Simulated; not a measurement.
**NaNbO3 (Pm-3m, No. 221, 5 atoms in the cell; start mp-3136; high-temperature phase)**

All values below come from HSE06 (PAW).

Numerical settings: plane-wave cutoff 460 eV, 6×6×6 k mesh, Fermi–Dirac smearing 0.01 eV, no spin polarisation, scalar-relativistic PAW data made under PBE.

Cell (relaxed with PBEsol):

```
CELL_PARAMETERS angstrom
      3.94448     0.00000     0.00000
      0.00000     3.94448     0.00000
      0.00000     0.00000     3.94448
ATOMIC_POSITIONS crystal
  Na 0.00000 0.00000 0.00000
  Nb 0.50000 0.50000 0.50000
  O  0.50000 0.50000 0.00000
  O  0.00000 0.50000 0.50000
  O  0.50000 0.00000 0.50000
```

band gap: 2.99 eV (on the SCF k mesh)
smallest direct gap on the k points sampled: 3.83 eV

Note: held by symmetry at 0 K, a high-temperature phase can be a saddle point; cell and atoms aren't relaxed at this level (pressure -1.8 GPa).

Spin–orbit coupling is not included.

Static lattice: no zero-point or thermal effects.

A start named mp-… is a Materials Project structure, which need not be a measured phase.
